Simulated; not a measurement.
Cell and atoms of amorphous IGZO (In₁₀Ga₁₀Zn₁₀O₄₀):

```xyz
70
Lattice="9.6382 0.0000 0.0000 0.0000 9.6382 0.0000 0.0000 0.0000 9.6382" Properties=species:S:1:pos:R:3 pbc="T T T"
In     8.5005     2.5489     1.6137
In     2.5393     2.0722     9.2132
In     4.7958     1.2792     2.3639
In     5.7195     4.9111     3.0232
In     2.5177     6.6190     3.8984
In     4.4521     6.5407     6.8368
In     5.9042     7.1913     0.4561
In     3.9664     3.6558     5.4110
In     8.5146     2.2101     7.4454
In     6.0800     0.5602     9.2050
Ga     0.2969     9.4415     8.8771
Ga     2.8712     9.1859     5.2099
Ga     8.9695     0.2690     4.4853
Ga     0.3774     5.2802     1.5873
Ga     8.2097     5.2156     8.3350
Ga     5.6398     0.9991     5.7605
Ga     3.3402     5.4310     0.5099
Ga     7.4437     3.5458     4.9730
Ga     5.7193     3.4335     9.4083
Ga     8.5067     6.5655     4.1162
Zn     1.5589     9.6382     2.3524
Zn     2.2854     3.1064     2.8100
Zn     0.4642     4.2165     4.9255
Zn     8.7271     8.4730     1.6141
Zn     1.7007     1.7105     6.1658
Zn     7.3344     8.1819     7.0300
Zn     5.9802     8.0642     4.0882
Zn     0.7436     7.2888     6.6613
Zn     2.9582     8.5997     9.6319
Zn     1.6177     4.5963     7.8299
O      8.7223     4.0931     6.2764
O      8.3013     1.7271     5.3483
O      7.1025     5.5161     4.6727
O      7.3908     8.6564     0.2555
O      6.4040     2.0816     1.0170
O      2.1817     5.9427     1.9238
O      1.1063     2.6904     7.6501
O      0.9843     8.5309     0.7556
O      3.5202     4.7241     7.2169
O      8.9701     6.6797     2.3298
O      2.6384     7.5535     6.0848
O      2.1730     4.0949     0.1069
O      3.8734     6.9237     9.1154
O      5.1514     4.8995     0.7916
O      0.2792     5.9413     7.9975
O      0.6064     6.2159     4.8340
O      4.2635     3.2383     3.1352
O      7.2557     3.3995     3.1182
O      0.4354     3.7612     2.7479
O      5.7786     0.3854     3.9728
O      8.7735     4.5117     0.4489
O      8.9768     1.3712     9.3667
O      5.5512     8.0860     6.0492
O      5.8228     6.9499     2.5190
O      4.5608     2.1798     8.7169
O      3.7301     1.0300     5.8836
O      6.7528     0.5988     7.2483
O      6.7817     6.4963     8.1660
O      1.1097     0.2361     5.0889
O      9.2132     8.6879     7.3548
O      8.0466     8.2868     4.6944
O      2.6503     1.5109     1.6985
O      9.2123     0.5572     2.6226
O      4.6576     9.2617     0.8208
O      4.2214     5.6356     4.5863
O      2.1053     0.1958     8.3675
O      2.9234     8.6294     3.4147
O      7.1057     3.6559     8.2443
O      2.0396     3.1694     4.8412
O      5.8417     2.8893     5.7149
```

The numbers are results of PBE, scalar-relativistic without spin-orbit coupling (plane waves to 420 eV, PAW), not measurements.

Preparation: random packing, a CHGNet melt and quench, and a DFT relaxation. O atoms were pushed apart under 1.9 Å during the dynamics, to hinder bonds among them. The hot cell started wider than the set density and was brought back towards it in steps. It is the lowest in DFT energy of 2 quenches. It is a model cell: composition and starting density were chosen by hand, and all elements were melted together. No dispersion term was used. A short ab initio anneal came between quench and relaxation. Its density started from a set value of 5.82 and ended at 5.82 g/cm³. Cooling (nominally 84 K/ps over its main leg) ran many orders faster than in experiment, which tends to leave more defects and strain. Values belong to this one cell and scatter from quench to quench. The volume was held where the preparation left it, at a PBE pressure of 1.8 GPa. Stress components on the final sampling reach 3.5 GPa.

Cut-offs for bonds: In-In 3.12 Å, In-Ga 2.90 Å, In-Zn 2.90 Å, In-O 2.82 Å, Ga-Ga 2.68 Å, Ga-Zn 2.68 Å, Ga-O 2.20 Å, Zn-Zn 2.68 Å, Zn-O 2.54 Å, O-O 1.58 Å. Two cations that share two anions don't count as bonded, nor two that share one unless they lie closer than In-In 3.04 Å, In-Ga 2.82 Å, In-Zn 2.82 Å, Ga-Ga 2.61 Å, Ga-Zn 2.61 Å, Zn-Zn 2.61 Å.

Question: Give the coordination numbers, mean bond lengths and angles.

Answer: 
```yaml
Mean coordination of In by anions: 5.60 (4 with 5, 6 with 6)
Mean coordination of Ga by anions: 4.10 (9 with 4, 1 with 5)
Mean coordination of Zn by anions: 4.10 (9 with 4, 1 with 5)
Mean coordination of O: 3.45 (22 with 3, 18 with 4)
Mean In-O bond: 2.222 Å (spread 0.137 Å, 56 counted)
Mean Ga-O bond: 1.894 Å (spread 0.047 Å, 41 counted)
Mean Zn-O bond: 2.022 Å (spread 0.103 Å, 41 counted)
Bond angle at In: mean 104.3°, spread 27.4°
Bond angle at Ga: mean 108.7°, spread 16.2°
Bond angle at Zn: mean 108.0°, spread 19.4°
Bond angle at O: mean 111.0°, spread 16.0°
```

Question: List the pairs of like atoms that count as bonded by the rules above.

Answer: There are none by these rules.

Question: What Bader charges do the atoms carry, from a run on the zone centre alone?

Answer: Means (range): In +1.82 e (+1.78 to +1.88), Ga +1.83 e (+1.78 to +1.87), Zn +1.23 e (+1.19 to +1.27), O -1.22 e (-1.28 to -1.19).
| atom | charge (e) |
|---|---|
| In1 | +1.88 |
| In2 | +1.83 |
| In3 | +1.82 |
| In4 | +1.84 |
| In5 | +1.80 |
| In6 | +1.81 |
| In7 | +1.80 |
| In8 | +1.83 |
| In9 | +1.83 |
| In10 | +1.78 |
| Ga11 | +1.78 |
| Ga12 | +1.81 |
| Ga13 | +1.86 |
| Ga14 | +1.84 |
| Ga15 | +1.84 |
| Ga16 | +1.87 |
| Ga17 | +1.81 |
| Ga18 | +1.83 |
| Ga19 | +1.81 |
| Ga20 | +1.81 |
| Zn21 | +1.22 |
| Zn22 | +1.23 |
| Zn23 | +1.19 |
| Zn24 | +1.24 |
| Zn25 | +1.22 |
| Zn26 | +1.27 |
| Zn27 | +1.26 |
| Zn28 | +1.25 |
| Zn29 | +1.23 |
| Zn30 | +1.21 |
| O31 | -1.19 |
| O32 | -1.24 |
| O33 | -1.23 |
| O34 | -1.20 |
| O35 | -1.23 |
| O36 | -1.23 |
| O37 | -1.20 |
| O38 | -1.23 |
| O39 | -1.19 |
| O40 | -1.25 |
| O41 | -1.23 |
| O42 | -1.23 |
| O43 | -1.22 |
| O44 | -1.25 |
| O45 | -1.20 |
| O46 | -1.24 |
| O47 | -1.21 |
| O48 | -1.21 |
| O49 | -1.22 |
| O50 | -1.21 |
| O51 | -1.23 |
| O52 | -1.21 |
| O53 | -1.19 |
| O54 | -1.20 |
| O55 | -1.22 |
| O56 | -1.25 |
| O57 | -1.20 |
| O58 | -1.22 |
| O59 | -1.28 |
| O60 | -1.20 |
| O61 | -1.26 |
| O62 | -1.22 |
| O63 | -1.23 |
| O64 | -1.20 |
| O65 | -1.22 |
| O66 | -1.20 |
| O67 | -1.21 |
| O68 | -1.22 |
| O69 | -1.22 |
| O70 | -1.23 |
